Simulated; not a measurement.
Start from MgSe in the rock salt structure (space group Fm-3m, No. 225).

```
CELL_PARAMETERS angstrom
      0.00000     2.75402     2.75402
      2.75402     0.00000     2.75402
      2.75402     2.75402     0.00000
ATOMIC_POSITIONS crystal
  Mg 0.00000 0.00000 0.00000
  Se 0.50000 0.50000 0.50000
```

Cartesian axes are those of the cell as printed.

Computed with PBE/PAW, without spin-orbit coupling.

Strains are applied to the cell and any free atomic positions relax; under biaxial strain the out-of-plane vector relaxes too.

One change was made to it. Results:

The valence-band top at Γ (three highest levels, from the VBM) changes from 0.00, 0.00, 0.00 eV to 0.00, -0.15, -0.15 eV; the energy goes up by 7.3 meV/atom; the smallest direct gap grows by 0.09 eV (2.40 eV → 2.49 eV).

Problem. Which of these changes matches the shifts?
A) biaxial strain +3.00 %, plane normal [001], relaxed out of plane
B) biaxial strain −2.00 %, plane normal [001], relaxed out of plane
C) biaxial strain −1.50 %, plane normal [001], relaxed out of plane
D) biaxial strain +1.00 %, plane normal [001], relaxed out of plane
E) biaxial strain −0.50 %, plane normal [001], relaxed out of plane

Solution. B, biaxial strain −2.00 %, plane normal [001], relaxed out of plane. For comparison, the valence-band top at Γ in the other runs: biaxial strain +1.00 %, plane normal [001], relaxed out of plane gives 0.00, 0.00, -0.08 eV; biaxial strain −1.50 %, plane normal [001], relaxed out of plane gives 0.00, -0.12, -0.12 eV; biaxial strain +3.00 %, plane normal [001], relaxed out of plane gives 0.00, 0.00, -0.25 eV; biaxial strain −0.50 %, plane normal [001], relaxed out of plane gives 0.00, -0.04, -0.04 eV.

Stability against distortions was not tested.
